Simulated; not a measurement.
An ideal cubic perovskite cell is held by its symmetry; such compounds can tilt or shift off centre at room temperature.

Inside the gap of an insulator the Bloch states are evanescent, with a wavenumber k + iκ along the transport direction.

```yaml
crystal:
  lattice:
    - [3.96905, 0.00000, 0.00000]
    - [0.00000, 3.96905, 0.00000]
    - [0.00000, 0.00000, 3.96905]
  atoms:
    - { symbol: Ti, position: [0.50000, 0.50000, 0.50000] }
    - { symbol: Pb, position: [0.00000, 0.00000, 0.00000] }
    - { symbol: O, position: [0.50000, 0.00000, 0.50000] }
    - { symbol: O, position: [0.00000, 0.50000, 0.50000] }
    - { symbol: O, position: [0.50000, 0.50000, 0.00000] }
```

The cell is taken as given; by r2SCAN it stands under a pressure of -4.7 GPa.

Transport runs along the normal of the first two printed cell vectors, the (001) plane of the conventional cell.

The gap is the functional's own, uncorrected, and κ follows it; spin-orbit coupling is left out. Mid-gap means the computed energy nearest the middle.

**Question.** Predict the band gap and the smallest decay constant κ at mid-gap from r2SCAN.

**Answer.** Gap 1.95 eV on a 8×8×8 mesh; κ = 0.200 1/Å, at the zone centre.
